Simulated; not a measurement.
Input and output of a self-consistent single point for CrClO (Pmmn, 6 atoms in the cell) (unnamed code).

Method: PBEsol, PAW files made with PBE (plane waves; the unnamed code).

```
CrClO
1.0
    3.14861     0.00000     0.00000
    0.00000     3.81630     0.00000
    0.00000     0.00000     7.84908
Cr Cl O
2 2 2
Direct
  0.00000   0.00000   0.10604
  0.50000   0.50000   0.89396
  0.00000   0.50000   0.68142
  0.50000   0.00000   0.31858
  0.50000   0.00000   0.94782
  0.00000   0.50000   0.05218
```
Moments meant for the start (each program seeds them in its own way; μB, in the order of the atoms Cr Cr Cl Cl O O): 3.0 3.0 0.0 0.0 0.0 0.0.

Reference input (self-consistent single point, DFT, LDA (PW92), plane waves, PAW files made with PBE): basis.ecutwfc = 420 eV; kpoints.mp_grid.grid = 5 4 2; hamiltonian.xc = lda; hamiltonian.pseudopotentials = {kind: paw} (the program's default PAW files); magnetization.spin_polarized = true; scf.occupations.method = fermi_dirac; scf.occupations.width = 0.01 eV. This run's input differs from it in these lines:

Unnamed-code input:
```diff
@@ -17,3 +17,3 @@
 hamiltonian:
-  xc: lda
+  xc: pbesol
   pseudopotentials: { paw: { folder: ./paw }, kind: paw }
```

Output, abridged:

```
SCF iter   1: F=—  HF=-9949.392384 eV  |F-HF|=—  |Δ(HF+E_count)|=         —  Δρ=6.20e-2 (↑6.20e-2 ↓3.63e-2)  dr2=2.43e1  dr2_m=7.43e-1  M=5.900 μB ∫|m|=6.221 μB  β_m=0.30  ethr=3.10e-3  ⟨swp⟩=7.5  Hψ=5596  notcnv=0
Mixer restart at iter 1: flushing history
all-band conjugate gradients solve this SCF's bands
preconditioner: auto → Kerker (q_TF=auto, 2.486 Å⁻¹)
spin=Collinear: Kerker preconditioning applied to the charge; magnetization (m = ρ↑ − ρ↓) channel mixes plain (no charge-response kernel on spin).
   [... lines left out ...]
SCF iter  10: F=—  HF=-9945.965568 eV  |F-HF|=—  |Δ(HF+E_count)|=   1.55e-6  Δρ=8.42e-6 (↑8.42e-6 ↓5.63e-6)  dr2=1.22e-7  dr2_m=1.13e-8  M=6.000 μB ∫|m|=6.136 μB  β_m=0.99  ethr=2.83e-9  ⟨swp⟩=2.4  Hψ=2227  notcnv=0  defer=72
SCF iter  11: F=-9945.965569 eV  HF=-9945.965569 eV  |F-HF|=1.08e-8  |Δ(HF+E_count)|=   2.57e-7  Δρ=2.00e-6 (↑2.00e-6 ↓1.72e-6)  dr2=1.22e-8  dr2_m=2.00e-10  M=6.000 μB ∫|m|=6.136 μB  ethr=1.85e-10  ⟨swp⟩=10.7  Hψ=6134  notcnv=0
SCF 1 converged in 11 iterations: F = -9945.965569 eV  dr2 = 1.22e-8
Magnetization: 6.0000 μB (30.0000 up, 24.0000 down)
Absolute magnetization: 6.1393 μB (∫|ρ↑−ρ↓|, with the PAW one-centre terms)
Spin contamination: 0.0444 ħ² per cell (⟨S²⟩ above its minimum at these occupations)
Per-site moments (μB) at R_I (Å): [(2.3547298342008625, 0.8061969880436087), (2.354729834200861, 0.8061969880436086), (0.020302901364436566, 0.9461880988528714), (0.02030290136443662, 0.9461880988528714), (0.018534750529555492, 0.8061969880436086), [...]
Free energy (F): -9945.965569 eV
Internal energy: -9945.965569 eV  (E = F + TS)
E sigma→0 (E₀):  -9945.965569 eV
Fermi energy:    7.900497 eV
--- Forces (eV/Å), atoms counted from 1 ---
  atom   1  Cr     0.00000000     0.00000000     0.10304194
  atom   2  Cr     0.00000000     0.00000000    -0.10304194
   [... lines left out ...]
  atom   6  O      0.00000000     0.00000000     0.06671876
--- Stress (GPa, compression-positive) ---
        1.990696       0.000000       0.000000
        0.000000       2.011944       0.000000
        0.000000       0.000000       2.033154
  P = ⅓ Tr σ = 2.0119 GPa (20.119 kbar)
  The stress holds the Pulay correction. Without it, at fixed plane waves, as pw.x and ABINIT print it: P = 1.8115 GPa
```

The run converged in 11 iterations. Against the reference run the pressure goes from -2.36 to 2.01 GPa, the largest force goes from 0.104 to 0.151 eV/Å, the gap on the mesh goes from 0.501 to 0.678 eV and the size of the net moment stays at 1.00 μB/atom.

The starting cell comes from a database of computed structures (which also holds hypothetical and non-ambient phases and stackings), without a prior relaxation at this level. Its lattice was rescaled by a random factor within 2.5 % of one. The magnetic order is the one reached from the typed start; others were not searched systematically. The unnamed code's pressure includes its estimate of the finite-basis (Pulay) stress.
